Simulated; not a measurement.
**ZnSiP2: response to strain**

The reference is ZnSiP2 in the chalcopyrite structure (space group I-42d, No. 122; a = 5.353 Å, c = 10.445 Å). Axes: x, y, z lie along a, b, c of the conventional cell.

Strains are applied to the cell and any free atomic positions relax.

Level of theory: plane-wave PAW DFT at the PBEsol level (unnamed code 420 eV), without spin-orbit coupling.

Notes on the quantities. energy relative to the base: free energy F.

```csv
uniaxial strain ε_zz (%),energy relative to the base (meV/atom)
0,0.0
0.75,0.5
1.5,1.8
2.25,?
3,7.3
```

Q: Fit ΔE = Aε² + Bε³ (ε in %) to the rows shown and predict the withheld row.

A: Least squares on the printed values gives A = 0.805 and B = 0.0021 meV/atom (largest residual 0.0 meV/atom); this predicts 4.1 meV/atom, and the run gives 4.1 meV/atom, in agreement.

Whether these cells are dynamically stable was not tested.
